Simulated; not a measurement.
We consider cubic perovskite CsPbF3, described by r²SCAN+SOC (PAW).

Settings: plane-wave cutoff 560 eV, 8×8×8 k mesh, Fermi–Dirac smearing 0.01 eV, PAW data made under PBE.

Computed points:

```csv
V (Å³/atom),E − E_lowest (meV/atom)
21.173,13.08
21.623,5.58
22.074,1.34
22.524,0.00
22.975,1.25
23.425,4.80
23.875,10.40
```

Question: What bulk modulus B0 and pressure derivative B′ does a third-order Birch–Murnaghan fit give?

Answer: V0 = 22.523 Å³/atom, B0 = 45.9 GPa, B′ = 4.8 (fit to the energies at full precision).

The computed numbers hold no vibrational or temperature effects.
